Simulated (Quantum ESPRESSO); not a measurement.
## Worked example: self-consistent single point of ZnH₆ (Pca2_1, 28 atoms in the cell) in Quantum ESPRESSO

Method: LDA (PZ), GBRV 1.5 ultrasoft (LDA) pseudopotentials (plane waves; Quantum ESPRESSO).

Input:

```fortran
&control
   calculation = 'scf'
   prefix = 'pwscf'
   outdir = './work'
   pseudo_dir = './'
   tprnfor = .true.
   tstress = .true.
/
&system
   ibrav = 8
   celldm(1) = 22.246761118
   celldm(2) = 0.48586784483
   celldm(3) = 0.69155103186
   nat = 28
   ntyp = 2
   ecutwfc = 50
   ecutrho = 250
   occupations = 'smearing'
   smearing = 'gaussian'
   degauss = 0.0036749
/
&electrons
   conv_thr = 1.0d-10
   mixing_beta = 0.7
/
ATOMIC_SPECIES
Zn    65.3800  zn_lda_v1.uspp.F.UPF
H      1.0080  h_lda_v1.4.uspp.F.UPF
ATOMIC_POSITIONS angstrom
Zn    1.764459152    0.789341922    2.029374373
Zn   10.008019847    4.930527078    6.100009373
Zn    4.121780347    0.789341922    6.100009373
Zn    7.650698653    4.930527078    2.029374373
H     1.003721559    0.993083656    3.335641144
H    10.768757440    4.726785344    7.406276144
H     4.882517940    0.993083656    7.406276144
H     6.889961060    4.726785344    3.335641144
H     1.474620720    3.223317778    2.063242056
H    10.297858280    2.496551222    6.133877056
H     4.411618780    3.223317778    6.133877056
H     7.360860220    2.496551222    2.063242056
H     2.532613407    0.557973221    0.728480840
H     9.239865593    5.161895779    4.799115840
H     3.353626093    0.557973221    4.799115840
H     8.418852907    5.161895779    0.728480840
H     5.314803369    4.254781754    0.821454143
H     6.457675631    1.465087246    4.892089143
H     0.571436131    4.254781754    4.892089143
H    11.201042869    1.465087246    0.821454143
H    11.606604771    0.974722876    0.417402913
H     0.165874229    4.745146124    4.488037913
H     6.052113729    0.974722876    4.488037913
H     5.720365271    4.745146124    0.417402913
H     1.906552974    3.397830981    1.473081394
H     9.865926026    2.322038019    5.543716394
H     3.979686526    3.397830981    5.543716394
H     7.792792474    2.322038019    1.473081394
K_POINTS automatic
2 3 2  0 0 0
```

The program printed (abridged):

```
     G-vector sticks info
     --------------------
     sticks:   dense  smooth     PW     G-vecs:    dense   smooth      PW
     Sum        4785    3833   1049               246925   176717   25201

     bravais-lattice index     =            8
     lattice parameter (alat)  =      22.2468  a.u.
     unit-cell volume          =    3699.4977 (a.u.)^3
     number of atoms/cell      =           28
     number of atomic types    =            2
     number of electrons       =       104.00
     number of Kohn-Sham states=           62
     kinetic-energy cutoff     =      50.0000  Ry
     charge density cutoff     =     250.0000  Ry
     scf convergence threshold =      1.0E-10
     mixing beta               =       0.7000
     number of iterations used =            8  plain     mixing
     Exchange-correlation=  SLA  PZ   NOGX NOGC
                           (   1   1   0   0   0   0   0)

     crystal axes: (cart. coord. in units of alat)
               a(1) = (   1.000000   0.000000   0.000000 )
               a(2) = (   0.000000   0.485868   0.000000 )
               a(3) = (   0.000000   0.000000   0.691551 )

     reciprocal axes: (cart. coord. in units 2 pi/alat)
               b(1) = (  1.000000  0.000000  0.000000 )
               b(2) = (  0.000000  2.058173  0.000000 )
               b(3) = (  0.000000  0.000000  1.446025 )

     ./zn_lda_v1.uspp.F.UPF
     Pseudo is Ultrasoft, Zval = 20.0
     Using radial grid of  943 points,  6 beta functions with:
     Q(r) pseudized with  8 coefficients,  rinner =    1.100   1.100   1.100
                                                       1.100   1.100

     ./h_lda_v1.4.uspp.F.UPF
     Pseudo is Ultrasoft, Zval =  1.0
     Using radial grid of  615 points,  2 beta functions with:
     Q(r) pseudized with  8 coefficients,  rinner =    0.700

     atomic species   valence    mass     pseudopotential
     Zn               20.00    65.38000     Zn( 1.00)
     H                 1.00     1.00800     H ( 1.00)

      4 Sym. Ops. (no inversion) found ( 3 have fractional translation)

   Cartesian axes

     site n.     atom                  positions (alat units)
         1        Zn     tau(   1) = (   0.1498800   0.0670498   0.1723829  )
         2        Zn     tau(   2) = (   0.8501200   0.4188181   0.5181584  )
         3        Zn     tau(   3) = (   0.3501200   0.0670498   0.5181584  )
         4        Zn     tau(   4) = (   0.6498800   0.4188181   0.1723829  )
         5        H      tau(   5) = (   0.0852600   0.0843564   0.2833423  )
         6        H      tau(   6) = (   0.9147400   0.4015115   0.6291178  )
   [... 17 lines left out ...]
        24        H      tau(  24) = (   0.4859100   0.4030711   0.0354558  )
        25        H      tau(  25) = (   0.1619500   0.2886249   0.1251292  )
        26        H      tau(  26) = (   0.8380500   0.1972429   0.4709048  )
        27        H      tau(  27) = (   0.3380500   0.2886249   0.4709048  )
        28        H      tau(  28) = (   0.6619500   0.1972429   0.1251292  )

     number of k points=     8  Gaussian smearing, width (Ry)=  0.0037
                       cart. coord. in units 2pi/alat
        k(    1) = (   0.0000000   0.0000000   0.0000000), wk =   0.1666667
        k(    2) = (   0.0000000   0.0000000  -0.7230124), wk =   0.1666667
        k(    3) = (   0.0000000   0.6860576   0.0000000), wk =   0.3333333
        k(    4) = (   0.0000000   0.6860576  -0.7230124), wk =   0.3333333
        k(    5) = (  -0.5000000   0.0000000   0.0000000), wk =   0.1666667
        k(    6) = (  -0.5000000   0.0000000  -0.7230124), wk =   0.1666667
        k(    7) = (  -0.5000000   0.6860576   0.0000000), wk =   0.3333333
        k(    8) = (  -0.5000000   0.6860576  -0.7230124), wk =   0.3333333

     Dense  grid:   246925 G-vectors     FFT dimensions: ( 120,  60,  80)

     Smooth grid:   176717 G-vectors     FFT dimensions: ( 108,  50,  72)

     Initial potential from superposition of free atoms

     starting charge     103.9993, renormalised to     104.0000

     Self-consistent Calculation

     iteration #  1     ecut=    50.00 Ry     beta= 0.70
     Davidson diagonalization with overlap
     ethr =  1.00E-02,  avg # of iterations =  3.2

     total energy              =   -1871.64126916 Ry
     estimated scf accuracy    <       1.56395331 Ry

     iteration #  2     ecut=    50.00 Ry     beta= 0.70
     Davidson diagonalization with overlap
     ethr =  1.50E-03,  avg # of iterations =  2.0

     total energy              =   -1871.75950264 Ry
     estimated scf accuracy    <       0.27213176 Ry

     iteration #  3     ecut=    50.00 Ry     beta= 0.70
     Davidson diagonalization with overlap
     ethr =  2.62E-04,  avg # of iterations =  4.9

     total energy              =   -1871.82680305 Ry
     estimated scf accuracy    <       0.21731087 Ry

   [... 6 blocks of this kind left out ...]

     iteration # 10     ecut=    50.00 Ry     beta= 0.70
     Davidson diagonalization with overlap
     ethr =  3.12E-12,  avg # of iterations =  3.0

     total energy              =   -1871.87392344 Ry
     estimated scf accuracy    <          6.1E-10 Ry

     iteration # 11     ecut=    50.00 Ry     beta= 0.70
     Davidson diagonalization with overlap
     ethr =  5.91E-13,  avg # of iterations =  2.0

     End of self-consistent calculation

          k = 0.0000 0.0000 0.0000 ( 22057 PWs)   bands (ev):

  -126.8027-126.8027-126.8027-126.8027 -81.4521 -81.4521 -81.4521 -81.4521
   -81.4435 -81.4435 -81.4435 -81.4434 -81.3683 -81.3683 -81.3682 -81.3682
    -9.4395  -9.3925  -9.3502  -9.3307  -8.9120  -8.8546  -8.8413  -8.8212
    -8.6520  -8.6294  -8.5956  -8.5920  -8.5429  -8.5389  -8.5365  -8.5347
    -8.5281  -8.5278  -8.5266  -8.5231  -8.5177  -8.5064  -8.3895  -8.3881
    -7.7895  -7.7518  -7.6580  -7.6052  -5.5726  -5.3728  -5.1251  -4.9047
    -4.4856  -4.4659  -3.9601  -3.7550   0.6205   0.8176   0.8203   1.1556
     1.2166   1.2908   1.5220   1.5450   2.4625   2.5904

          k = 0.0000 0.0000-0.7230 ( 22078 PWs)   bands (ev):

  -126.8027-126.8027-126.8027-126.8027 -81.4521 -81.4521 -81.4521 -81.4521
   -81.4435 -81.4435 -81.4435 -81.4435 -81.3683 -81.3683 -81.3682 -81.3682
    -9.3781  -9.3781  -9.3729  -9.3729  -8.8603  -8.8603  -8.8463  -8.8463
    -8.6278  -8.6278  -8.6019  -8.6019  -8.5402  -8.5402  -8.5388  -8.5388
    -8.5247  -8.5247  -8.5234  -8.5234  -8.4896  -8.4896  -8.4545  -8.4545
    -7.7261  -7.7261  -7.6583  -7.6583  -5.3617  -5.3617  -5.2585  -5.2585
    -4.1155  -4.1155  -4.0917  -4.0917   0.9835   0.9835   1.0715   1.0715
     1.3075   1.3075   1.3185   1.3185   2.7197   2.7198

   [... 6 blocks of this kind left out ...]

     the Fermi energy is    -0.7689 ev

!    total energy              =   -1871.87392344 Ry
     estimated scf accuracy    <          2.4E-11 Ry
     smearing contrib. (-TS)   =      -0.00000000 Ry
     internal energy E=F+TS    =   -1871.87392344 Ry

     The total energy is F=E-TS. E is the sum of the following terms:
     one-electron contribution =   -2419.67099171 Ry
     hartree contribution      =    1199.49224803 Ry
     xc contribution           =    -181.10804425 Ry
     ewald contribution        =    -470.58713552 Ry

     convergence has been achieved in  11 iterations

     Forces acting on atoms (cartesian axes, Ry/au):

     atom    1 type  1   force =    -0.00405729    0.00302074   -0.00149486
     atom    2 type  1   force =     0.00405729   -0.00302074   -0.00149486
     atom    3 type  1   force =     0.00405729    0.00302074   -0.00149486
     atom    4 type  1   force =    -0.00405729   -0.00302074   -0.00149486
     atom    5 type  2   force =     0.00106485   -0.00122196   -0.00284971
     atom    6 type  2   force =    -0.00106485    0.00122196   -0.00284971
   [... 17 lines left out ...]
     atom   24 type  2   force =     0.02138154    0.02648352   -0.02249075
     atom   25 type  2   force =     0.02537056    0.01050929   -0.03572742
     atom   26 type  2   force =    -0.02537056   -0.01050929   -0.03572742
     atom   27 type  2   force =    -0.02537056    0.01050929   -0.03572742
     atom   28 type  2   force =     0.02537056   -0.01050929   -0.03572742

     Total force =     0.173418     Total SCF correction =     0.000004

          total   stress  (Ry/bohr**3)                   (kbar)     P=        0.19
   0.00000545   0.00000000   0.00000000            0.80        0.00        0.00
   0.00000000  -0.00001110   0.00000000            0.00       -1.63        0.00
   0.00000000   0.00000000   0.00000958            0.00        0.00        1.41

   JOB DONE.
```

The run converged in 11 iterations.

The starting cell comes from a database of computed structures (which also holds hypothetical and non-ambient phases and stackings), without a prior relaxation at this level. Its lattice was rescaled by a random factor within 2.5 % of one. Forces in this geometry exceed 1 eV/Å.

Cost on one core of a shared machine: roughly 5 min.
